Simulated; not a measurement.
**KNbO3, point defects**

The reference is a 20-atom supercell of KNbO$_{3}$ in the cubic perovskite structure (space group Pm-3m, No. 221) at its relaxed geometry.

```xyz
20
Lattice="3.9865 -3.9865 -3.9865 -3.9865 3.9865 -3.9865 3.9865 3.9865 3.9865" Properties=species:S:1:pos:R:3 pbc="T T T"
K      0.0000     0.0000    -3.9865
K      0.0000     0.0000     0.0000
K      0.0000     3.9865     0.0000
K      3.9865     0.0000     0.0000
Nb     1.9932     1.9932    -1.9932
Nb     1.9932     1.9932     1.9932
Nb    -1.9932     1.9932    -1.9932
Nb     1.9932    -1.9932    -1.9932
O      0.0000     1.9932    -1.9932
O      3.9865    -1.9932    -1.9932
O      3.9865     1.9932    -1.9932
O      3.9865     1.9932     1.9932
O      1.9932     1.9932    -3.9865
O      1.9932     1.9932     0.0000
O     -1.9932     1.9932    -3.9865
O      1.9932    -1.9932    -3.9865
O      1.9932     0.0000    -1.9932
O     -1.9932     3.9865    -1.9932
O      1.9932     3.9865     1.9932
O      1.9932     3.9865    -1.9932
```

One neutral defect a cell, atoms relaxed at fixed cell.

All numbers come from PBEsol (PAW; 420 eV plane waves; no spin-orbit coupling).

```csv
change,total moment of the cell,gap of the supercell,largest displacement of a host atom from its site in the perfect cell,pressure
perfect supercell,–,1.53 eV,–,0.0 GPa
"Mo on a Nb site, symmetric start",0.3 μB,zero,0.04 Å,-2.7 GPa
K on a Nb site (antisite),2.0 μB,0.14 eV,1.63 Å,13.6 GPa
Na on a K site,…,…,…,…
"O interstitial (started 1.73 Å from the nearest host atom), symmetric start",2.0 μB,0.78 eV,0.47 Å,9.1 GPa
"Re on a Nb site, symmetric start",0.1 μB,zero,0.06 Å,-3.7 GPa
```

Q: What belongs in the blanks?

A: 
- Na on a K site, total moment of the cell: 0.0 μB
- Na on a K site, gap of the supercell: 1.86 eV
- Na on a K site, largest displacement of a host atom from its site in the perfect cell: 0.17 Å
- Na on a K site, pressure: 0.3 GPa

The magnetic state is the one reached from the starting moments; the real material's order can differ, and small cells can't hold many antiferromagnetic ones. The cell is small, so the values are those of an ordered compound at a high defect concentration; dilute-limit values will differ. A case with no gap was solved on a k-mesh chosen for an insulator, which is coarse for it. Defects with a symmetric start kept the site's symmetry and may sit on a saddle; the others started slightly shaken. Seeded moments were not kept for Mo on a Nb site, Na on a K site and Re on a Nb site. No Hubbard U is applied, and correlation can decide whether such a compound is a metal. Where the two band edges lie in opposite spin channels, the gap is a spin-flip gap. Many cubic perovskites are stable only at high temperature; the perfect supercell was held cubic, without tilts or polar distortions. The cell with Na on a K site started shaken and relaxed to a polar structure (Fmm2), so its wider gap and its displacements can come largely from the host's own polar instability and not from Na alone. This is not the structure that KNbO3 has at room temperature and ambient pressure.
